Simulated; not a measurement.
Br on the 1x1 (0001) surface of hexagonal WC (cut with top plane W), one in a 2x2 cell, started at the site 'bridge W-W (span 2.9 Å)'

Calculation: PBE (plane waves to 420 eV, PAW).

Set-up: 29 atoms, 8.4 Å thick at the start under the adsorbate (thin: gaps and levels are the slab's own); mesh 6x6x1; 0.1 eV smearing; dipole correction on; 12 atoms held, the rest relaxed; held to the start's symmetry, so lower structures may exist; no spin, no spin-orbit, no U, no dispersion correction. At the end it is bonded to 3 W. In PBE it is, or lies within 0.03 eV of, the lowest of the starts that converged.

The adsorption energy against ½ Br2(g) is -2.57 eV and the work function of the top face is 3.76 eV. The change of the work function is -1.13 eV. The change of the step from the bottom to the top vacuum level, against the clean slab comes out as -1.12 eV. The energy released by relaxation is 0.67 eV. The height of the binding atom over the mean of the host atoms within 0.3 Å of the top one is 1.984 Å, the nearest host atoms of the binding atom comes out as W at 2.64 Å, W at 2.64 Å, W at 2.64 Å and the largest move of a host atom comes out as 0.06 Å. The note is the adsorbate left its starting site by 0.8 Å and the cost is about 19 core-minutes (a rough figure).

A negative adsorption energy means that the adsorbate is more stable on the surface than in its reference.
